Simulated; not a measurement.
Start from Cu$_{2}$SiSe$_{3}$ (space group Cc, No. 9; a cell from a computed database, its experimental status unchecked).

```
Cu2SiSe3
1.0
    3.37217    -5.91634     0.00000
    3.37217     5.91634     0.00000
   -2.15729     0.00000     6.41641
Si Cu Se
2 4 6
Direct
  0.11405   0.94434   0.52382
  0.94434   0.11405   0.02382
  0.76811   0.25839   0.50255
  0.25839   0.76811   0.00255
  0.41489   0.58720   0.50014
  0.58720   0.41489   0.00014
  0.30184   0.47226   0.12355
  0.47226   0.30184   0.62355
  0.13406   0.64903   0.62760
  0.64903   0.13406   0.12760
  0.96904   0.81097   0.14383
  0.81097   0.96904   0.64383
```

Cartesian axes are those of the cell as printed.

(Cell as relaxed with PBE.)

Levels (PAW): PBE (420 eV, no SOC); PBEsol (420 eV, without spin-orbit coupling).

Each level relaxes its own structure.

```
base                  PBE    PBEsol
---------------  --------  --------
volume per atom  21.34 Å³  20.26 Å³
```

One thing is altered: strain tensor (xx, yy, zz, yz, xz, xy) = (−1.41, +0.86, +2.16, +0.41, +1.37, +0.10) %; the atoms relax in the strained cell.

```tsv
quantity	PBE	PBEsol
pressure (mean of the normal stresses, compression positive)	-0.93 GPa	-1.12 GPa
energy relative to the base (free energy F)	+4.5 meV/atom	+4.8 meV/atom
largest internal atomic displacement	0.031 Å	0.028 Å
```

PBE's pressure lies 0.19 GPa above PBEsol's. Neither level is exact; PBEsol is the comparison here, not a measurement.

Whether these cells are dynamically stable was not tested. The final runs are not spin-polarised.
